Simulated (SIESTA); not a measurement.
## How a calculation on Te2Mo3WS6 (P3m1, 12 atoms in the cell) responds to its settings

```xyz
12
Lattice="3.3562 0.0000 0.0000 -1.6781 2.9065 0.0000 0.0000 0.0000 38.9979" Properties=species:S:1:pos:R:3 pbc="T T T"
Te     0.0000     0.0000    16.3350
Te     0.0000     0.0000    20.3023
Mo     1.6781     0.9688     3.6596
Mo     0.0000     0.0000    10.9728
Mo     0.0000     0.0000    25.6606
W      1.6781     0.9688    18.3189
S      1.6781     0.9688    12.5464
S      1.6781     0.9688    27.2369
S      0.0000     0.0000     2.0825
S      0.0000     0.0000     5.2355
S      1.6781     0.9688     9.3977
S      1.6781     0.9688    24.0835
```

Base run A: LDA PW92, numerical atomic orbitals DZP, PseudoDojo LDA standard norm-conserving potentials (rewritten from UPF to PSML) (SIESTA), self-consistent single point.

Its settings: XC.functional = LDA; XC.authors = PW92; potentials = PseudoDojo LDA standard; PAO.BasisSize = DZP; PAO.EnergyShift = 0.005 Ry; MeshCutoff = 300 Ry; kgrid.MonkhorstPack = 5 5 1; OccupationFunction = FD; ElectronicTemperature = 100 meV; MaxSCFIterations = 150; SCF.Mixer.Method = Pulay; SCF.Mixer.Weight = 0.25; SCF.Mixer.History = 6; SCF.DM.Tolerance = 1.0E-04.

The starting cell comes from a database of computed structures (which also holds hypothetical and non-ambient phases and stackings), without a prior relaxation at this level. Its lattice was rescaled by a random factor within 2.5 % of one. Spin-orbit coupling is off. Values carry the incompleteness of an atom-centred basis. The cell holds a slab of four layers (three of MoS2, one of WTe2) with vacuum above it, so the pressure is an average over a volume that includes the vacuum and isn't that of a bulk crystal. Its negative sign shows that the slab as a whole is stretched at this level, not that each layer is stretched in every direction. The 5 × 5 mesh misses the K point, where band edges of such layers often lie, so the true gap can be smaller than the gap on the mesh and can respond differently to U. In the base run, forces exceed 1 eV/Å.

A dash stands where there is no value to compare (another energy zero or no entropy term, no result, no spin, no clean gap, or a mesh too coarse for one). 

Run A gave: pressure (GPa) -8.53; largest force (eV/Å) 1.394; gap on the mesh (eV) 0.496.

Runs:
- B: DFTU.ProjectorGenerationMethod: default → 2; DFTU.CutoffNorm: default → 0.9; DFTU.FirstIteration: default → true; DFTU.proj: default → [W 1, n=5 2, 1.00 0.00, 0.00 0.00] [LDA PW92+U]
- C: DFTU.ProjectorGenerationMethod: default → 2; DFTU.CutoffNorm: default → 0.9; DFTU.FirstIteration: default → true; DFTU.proj: default → [W 1, n=5 2, 2.00 0.00, 0.00 0.00] [LDA PW92+U]
- D: DFTU.ProjectorGenerationMethod: default → 2; DFTU.CutoffNorm: default → 0.9; DFTU.FirstIteration: default → true; DFTU.proj: default → [W 1, n=5 2, 3.00 0.00, 0.00 0.00] [LDA PW92+U]
- E: DFTU.ProjectorGenerationMethod: default → 2; DFTU.CutoffNorm: default → 0.9; DFTU.FirstIteration: default → true; DFTU.proj: default → [W 1, n=5 2, 4.00 0.00, 0.00 0.00] [LDA PW92+U]
- F: DFTU.ProjectorGenerationMethod: default → 2; DFTU.CutoffNorm: default → 0.9; DFTU.FirstIteration: default → true; DFTU.proj: default → [W 1, n=5 2, 5.00 0.00, 0.00 0.00] [LDA PW92+U]
- G: DFTU.ProjectorGenerationMethod: default → 2; DFTU.CutoffNorm: default → 0.9; DFTU.FirstIteration: default → true; DFTU.proj: default → [W 1, n=5 2, 6.00 0.00, 0.00 0.00] [LDA PW92+U]
- H: DFTU.ProjectorGenerationMethod: default → 2; DFTU.CutoffNorm: default → 0.9; DFTU.FirstIteration: default → true; DFTU.proj: default → [W 1, n=5 2, 7.00 0.00, 0.00 0.00] [LDA PW92+U]
- I: DFTU.ProjectorGenerationMethod: default → 2; DFTU.CutoffNorm: default → 0.9; DFTU.FirstIteration: default → true; DFTU.proj: default → [W 1, n=5 2, 8.00 0.00, 0.00 0.00] [LDA PW92+U]

**Question.** What does run H change against A?

**Answer.** The pressure goes from -8.53 to -8.40 GPa, the largest force stays at 1.394 eV/Å and the gap on the mesh moves little (0.496 to 0.503 eV).

**Question.** What does run G change against A?

**Answer.** The pressure goes from -8.53 to -8.42 GPa, the largest force stays at 1.394 eV/Å and the gap on the mesh moves little (0.496 to 0.501 eV).

**Question.** What does run I change against A?

**Answer.** The pressure goes from -8.53 to -8.38 GPa, the largest force stays at 1.394 eV/Å and the gap on the mesh moves little (0.496 to 0.506 eV).

```csv
run,pressure (GPa),largest force (eV/Å),gap on the mesh (eV),Hubbard energy (eV/atom)
A,-8.53,1.394,0.496,–
B,-8.51,1.394,0.496,0.104
C,-8.50,1.394,0.497,0.208
D,-8.48,1.394,0.498,0.312
E,-8.46,1.394,0.499,0.415
F,-8.44,1.394,0.500,0.519
G,-8.42,1.394,0.501,0.623
H,-8.40,1.394,0.503,0.726
I,-8.38,1.394,0.506,0.829
```

The largest force is on an S atom of an outer MoS2 layer, far from the W atom that carries U, so it hardly moves. The forces on the Te atoms next to W do respond: from A to F they fall from about 1.07 to 1.01 eV/Å.
